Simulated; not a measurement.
Take InHO2 (space group Pmn2_1, No. 31; a = 3.292 Å, b = 4.563 Å, c = 5.294 Å) as the base.

Now apply this change: every lattice vector is stretched by 0.84 %, atoms relaxed at fixed cell.

Levels (PAW): PBEsol (420 eV, scalar-relativistic without spin-orbit coupling); r2SCAN (500 eV, no SOC); HSE06 (420 eV, no spin-orbit coupling).

At the geometry relaxed with PBEsol, these levels gave the following band gaps, in shuffled order: (a) 1.82 eV, (b) 2.46 eV, (c) 3.43 eV.

Problem. Match each gap to its level.

Solution. (a) PBEsol; (b) r2SCAN; (c) HSE06.

Single points use the geometry relaxed with PBEsol. The cells carry an imposed strain or load. Whether these cells are dynamically stable was not tested.
